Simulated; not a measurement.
Defect: Cu-vacancy pair (Cu on one host Ru site, one Ru site vacant) in hcp Ru, neutral cell. These are PBE, PAW (plane waves to 420 eV) values and carry that method's errors.

The input:

Input:
```yaml
crystal:
  lattice:
    - [8.16420278, 0.0, 0.0]
    - [-4.08210139, 7.07040701, 0.0]
    - [0.0, 0.0, 8.58608767]
  atoms:
    - { symbol: Cu, position: [0.1097317, 0.2221109, 0.135852] }
    - { symbol: Ru, position: [0.1005281, 0.2150848, 0.6165002] }
    - { symbol: Ru, position: [0.1092482, 0.553324, 0.1238225] }
    - { symbol: Ru, position: [0.1105299, 0.5568059, 0.6278672] }
    - { symbol: Ru, position: [0.1090916, 0.8918009, 0.1234109] }
    - { symbol: Ru, position: [0.1102269, 0.8890371, 0.6289009] }
    - { symbol: Ru, position: [0.4435433, 0.2224075, 0.1275817] }
    - { symbol: Ru, position: [0.4439059, 0.2229545, 0.6250093] }
    - { symbol: Ru, position: [0.4423871, 0.5557314, 0.1266804] }
    - { symbol: Ru, position: [0.4441336, 0.5558756, 0.6260032] }
    - { symbol: Ru, position: [0.443929, 0.890032, 0.1207237] }
    - { symbol: Ru, position: [0.4424489, 0.8886875, 0.6305681] }
    - { symbol: Ru, position: [0.775718, 0.2168349, 0.1390469] }
    - { symbol: Ru, position: [0.7848441, 0.2110145, 0.6237917] }
    - { symbol: Ru, position: [0.7782127, 0.5573866, 0.1242918] }
    - { symbol: Ru, position: [0.7762442, 0.5557693, 0.6281619] }
    - { symbol: Ru, position: [0.7911122, 0.9049527, 0.1378637] }
    - { symbol: Ru, position: [0.7737487, 0.898591, 0.619542] }
    - { symbol: Ru, position: [0.2161636, 0.1121508, 0.3804233] }
    - { symbol: Ru, position: [0.2213964, 0.1157474, 0.8744459] }
    - { symbol: Ru, position: [0.2157175, 0.440155, 0.3871548] }
    - { symbol: Ru, position: [0.2203965, 0.4407348, 0.8730437] }
    - { symbol: Ru, position: [0.220778, 0.7785303, 0.3722519] }
    - { symbol: Ru, position: [0.2207004, 0.777925, 0.8792797] }
    - { symbol: Ru, position: [0.5602558, 0.1054063, 0.3842903] }
    - { symbol: Ru, position: [0.5609642, 0.1162357, 0.8752843] }
    - { symbol: Ru, position: [0.5551816, 0.4449818, 0.3742183] }
    - { symbol: Ru, position: [0.5533602, 0.4438294, 0.8780085] }
    - { symbol: Ru, position: [0.5517685, 0.785805, 0.3780311] }
    - { symbol: Ru, position: [0.5599564, 0.7788921, 0.8771441] }
    - { symbol: Ru, position: [0.8910076, 0.1121953, 0.8796152] }
    - { symbol: Ru, position: [0.8864226, 0.4456746, 0.3811774] }
    - { symbol: Ru, position: [0.8846019, 0.4399895, 0.8769995] }
    - { symbol: Ru, position: [0.8843403, 0.7839873, 0.3817646] }
    - { symbol: Ru, position: [0.884252, 0.7805368, 0.8751257] }
  symmetry: { detect: false }
basis:
  ecutwfc: 420
  ecutrho_ratio: 4
  xc_grid: 2
kpoints:
  mp_grid: { grid: [2, 2, 2], shift: [0.0, 0.0, 0.5] }
hamiltonian:
  xc: pbe
  dispersion: none
  pseudopotentials: { kind: paw }
scf:
  occupations: { method: fermi_dirac, width: 0.1 }
  n_extra_bands: 42
  lower_state_search: "off"
relax:
  f_tol: 0.025
  max_steps: 70
  adjacent_minimum: "off"
  escape_saddle: false
output:
  forces: true
```

Output (shortened: later set-up and iteration lines, positions, band rows cut):

```
Relaxation: its limit of steps is 70 (relax.max_steps)
WARN dft: RAYON_NUM_THREADS=8 ignored (pool sized by the plan → 8); use --threads N
Pseudopotentials: kind: paw
Pseudopotential: Cu, paw, valence charge 19
Pseudopotential: Ru, paw, valence charge 16
Functional definition: PBE
Crystal: 35 atoms, lattice volume = 495.625 Å³
Basis set: ecut = 420 eV, 9671 PW (Γ), exchange–correlation on 120×120×120 points (8 copies of the dense FFT grid, shifted against one another)
Bands: 324, of which v1, the nominal top of the filled ones, is band 282 counted from 1 (281 counted from 0)
Symmetry: 1 space group operations
k-points: 4 of 8 (time reversal used)
Initial density: superposition of atomic densities (neutral atoms: chi_scale 0, normalization atom), corrected by the library's trained network
Initial wavefunctions: pseudopotential atomic-orbital guess
Eigensolver: davidson
Functional: x = pbe(κ = 0.804, μ = 0.2195149727645171), c = pbe(β = 0.06672455060314922)
SCF iter   1: F=—  HF=-206496.885386 eV  |F-HF|=—  |Δ(HF+E_count)|=         —  Δρ=1.17e-2  dr2=8.26e-1  ethr=1.77e-3  ⟨swp⟩=5.0  Hψ=3942  notcnv=0
all-band conjugate gradients solve this SCF's bands
preconditioner: auto → Kerker (q_TF=auto, 2.787 Å⁻¹)
SCF iter   2: F=—  HF=-206496.882353 eV  |F-HF|=—  |Δ(HF+E_count)|=   3.03e-3  Δρ=5.69e-3  dr2=2.08e-1  ethr=1.47e-4  ⟨swp⟩=2.0  Hψ=1539  notcnv=0
SCF iter   3: F=—  HF=-206496.887547 eV  |F-HF|=—  |Δ(HF+E_count)|=   5.19e-3  Δρ=2.11e-3  dr2=2.39e-2  ethr=3.69e-5  ⟨swp⟩=2.0  Hψ=1347  notcnv=0
SCF iter   4: F=—  HF=-206496.885859 eV  |F-HF|=—  |Δ(HF+E_count)|=   1.69e-3  Δρ=5.10e-4  dr2=2.05e-3  ethr=4.24e-6  ⟨swp⟩=2.0  Hψ=2420  notcnv=0
SCF iter   5: F=—  HF=-206496.886534 eV  |F-HF|=—  |Δ(HF+E_count)|=   6.76e-4  Δρ=1.08e-4  dr2=1.66e-4  ethr=3.63e-7  ⟨swp⟩=2.0  Hψ=2427  notcnv=0
SCF iter   6: F=-206496.886509 eV  HF=-206496.886517 eV  |F-HF|=7.57e-6  |Δ(HF+E_count)|=   1.77e-5  Δρ=3.13e-5  dr2=9.45e-6  ethr=2.78e-9  ⟨swp⟩=3.0  Hψ=5283  notcnv=0
SCF 1 converged in 6 iterations: F = -206496.886509 eV  dr2 = 9.45e-6
relax step   1: F+E_penalty+E_count = -206496.88650899 eV  Δ(F+E_penalty+E_count) = +0.000e0 eV  max|allowed force component| = 1.205e0 eV/Å  Δτ_max = 0.0000 Å  (6 SCF iters, dr2 threshold 1.56e-5 eV, accepted)
density extrapolation: transplant  |δρ|_rms = 6.298e-2 e/Å³  SAD shift = 2.477e-1 e/Å³
SCF 2 converged in 7 iterations: F = -206497.533478 eV  dr2 = 1.70e-5
relax step   2: F+E_penalty+E_count = -206497.53347842 eV  Δ(F+E_penalty+E_count) = -6.470e-1 eV  max|allowed force component| = 4.232e-1 eV/Å  Δτ_max = 0.1553 Å  (7 SCF iters, dr2 threshold 9.07e-5 eV, accepted)
density extrapolation: transplant  |δρ|_rms = 6.312e-2 e/Å³  SAD shift = 1.005e-1 e/Å³
SCF 3 converged in 6 iterations: F = -206497.592694 eV  dr2 = 4.96e-6
relax step   3: F+E_penalty+E_count = -206497.59269385 eV  Δ(F+E_penalty+E_count) = -5.922e-2 eV  max|allowed force component| = 1.248e-1 eV/Å  Δτ_max = 0.0485 Å  (6 SCF iters, dr2 threshold 1.12e-5 eV, accepted)
density extrapolation: transplant  |δρ|_rms = 6.312e-2 e/Å³  SAD shift = 2.876e-2 e/Å³
SCF 4 converged in 6 iterations: F = -206497.599922 eV  dr2 = 5.24e-7
relax step   4: F+E_penalty+E_count = -206497.59992208 eV  Δ(F+E_penalty+E_count) = -7.228e-3 eV  max|allowed force component| = 3.427e-2 eV/Å  Δτ_max = 0.0160 Å  (6 SCF iters, dr2 threshold 1.35e-6 eV, accepted)
density extrapolation: transplant  |δρ|_rms = 6.312e-2 e/Å³  SAD shift = 5.072e-3 e/Å³
SCF 5 converged in 6 iterations: F = -206497.600206 eV  dr2 = 1.15e-8
relax step   5: F+E_penalty+E_count = -206497.60020575 eV  Δ(F+E_penalty+E_count) = -2.837e-4 eV  max|allowed force component| = 5.159e-3 eV/Å  Δτ_max = 0.0028 Å  (6 SCF iters, accepted)
SCF converged after 6 iterations
Free energy (F): -206497.600206 eV
Harris-Foulkes:  -206497.600206 eV  (|F-HF|=9.66e-9)
Internal energy: -206496.755564 eV  (E = F + TS)
E sigma→0 (E₀):  -206497.177885 eV
Entropy (-TS):   -0.844642 eV (-24.133 meV/atom)
Fermi energy:    22.115990 eV
--- Per-component energies (eV) ---
  E_band       = -2805.770230
  E_kinetic    = 17752.836832
  E_local      = -50287.578030  (includes V_loc(G=0)·N_el)
  E_nonlocal   = 12047.223541
  E_hartree    = 16947.778242
  E_xc         = -6558.131286
  E_vxc        = -8235.582707  (∫ρ·V_xc dr)
  E_paw        = -119321.676399  (= ΣΔE_a)
  E_vpaw       = -7978.220573  (= ΣTr[D̂ρ^β])
  E_aug_tail   = -0.006134  (compensation charges beyond the density's cutoff)
  E_ewald      = -77077.202330
  E_smearing   = -0.844642  (= −TS)
  E_closure    = 0.000000  (closes the sum)
  Σ components = -206497.600206   (vs F -206497.600206, Δ=0.00e0)
  [band-id]    e_kinetic+e_local+e_nonlocal+2·e_hartree+e_vxc+e_vpaw+e_augmentation_tail = -2805.770588   (vs E_band -2805.770230, Δ=-3.58e-4)
--- Forces (eV/Å), atoms counted from 1 ---
  atom   1  Cu    -0.00102746     0.00066244     0.00106023
  atom   2  Ru    -0.00295168    -0.00267440    -0.00255029
  atom   3  Ru    -0.00090364    -0.00213196    -0.00069116
  atom   4  Ru    -0.00000019     0.00097352     0.00162726
  atom   5  Ru    -0.00157680     0.00222361     0.00012666
  atom   6  Ru     0.00248546    -0.00047306     0.00172147
  atom   7  Ru    -0.00213097    -0.00305505     0.00146578
  atom   8  Ru    -0.00041060    -0.00128674     0.00207151
  atom   9  Ru     0.00129819     0.00071820    -0.00073033
  atom  10  Ru     0.00219832    -0.00114304     0.00013636
  atom  11  Ru    -0.00042297    -0.00046589     0.00110452
  atom  12  Ru    -0.00151640     0.00018719    -0.00049426
  atom  13  Ru    -0.00173003     0.00088022     0.00171373
  atom  14  Ru     0.00038198     0.00000614     0.00515911
  atom  15  Ru     0.00119623    -0.00121482     0.00033757
  atom  16  Ru    -0.00092278    -0.00216520     0.00004053
  atom  17  Ru    -0.00076199     0.00051689    -0.00255398
  atom  18  Ru    -0.00070612     0.00096815    -0.00277850
  atom  19  Ru     0.00068280    -0.00091105    -0.00252537
  atom  20  Ru     0.00060592     0.00121863    -0.00084888
  atom  21  Ru    -0.00032736     0.00002248    -0.00001973
  atom  22  Ru     0.00030920     0.00055965     0.00328064
  atom  23  Ru     0.00038043     0.00058271     0.00067340
  atom  24  Ru    -0.00000273     0.00256593    -0.00167891
  atom  25  Ru    -0.00011085    -0.00080788    -0.00134905
  atom  26  Ru    -0.00027757     0.00111448    -0.00291874
  atom  27  Ru     0.00112622     0.00298671     0.00037722
  atom  28  Ru    -0.00173087     0.00155447    -0.00215651
  atom  29  Ru     0.00114269    -0.00003299     0.00188413
  atom  30  Ru     0.00133371    -0.00105346     0.00158258
  atom  31  Ru     0.00101372     0.00032765    -0.00363760
  atom  32  Ru     0.00145591     0.00117905    -0.00089560
  atom  33  Ru     0.00076654    -0.00012502    -0.00176155
  atom  34  Ru     0.00015087    -0.00083273     0.00221594
  atom  35  Ru     0.00097011    -0.00087195     0.00100845
  max |Σ_I F_I| component: 1.27e-5 eV/Å
--- Band table ---
  band table: none
--- Relaxed structure (5 steps of the walk, 5 accepted, 0 SCFs on fresh bases) ---
  F+E_penalty+E_count = -206497.60020575 eV   max|allowed force component| = 5.159e-3 eV/Å
```
